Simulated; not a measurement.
Antifluorite Na₂S, treated with r²SCAN0 (PAW).

Numerical settings: plane-wave cutoff 520 eV, 8×8×8 k mesh, Fermi–Dirac smearing 0.01 eV, scalar-relativistic PAW data made under PBE.

Cell (relaxed at this level):

```cif
data_Na8S4
_chemical_formula_sum 'Na8 S4'
_space_group_name_H-M_alt 'Fm-3m'
_space_group_IT_number 225
_space_group_name_Hall '-F 4 2 3'
_cell_length_a 6.49102
_cell_length_b 6.49102
_cell_length_c 6.49102
_cell_angle_alpha 90.000
_cell_angle_beta 90.000
_cell_angle_gamma 90.000
loop_
_atom_site_label
_atom_site_type_symbol
_atom_site_symmetry_multiplicity
_atom_site_Wyckoff_symbol
_atom_site_fract_x
_atom_site_fract_y
_atom_site_fract_z
_atom_site_occupancy
Na1 Na 8 c 0.25000 0.25000 0.25000 1
S1 S 4 a 0.00000 0.00000 0.00000 1
```
(The calculation used a cell of 3 atoms; values per cell refer to that cell.)

**Question.** Give the computed bulk modulus, band gap and pressure derivative B′ of the bulk modulus.

**Answer.** 
- bulk modulus = 31.6 GPa
- band gap = 4.54 eV (on the SCF k mesh) (direct)
- pressure derivative B′ of the bulk modulus = 4.3

Computing time: about 22 core-minutes (a rough figure).
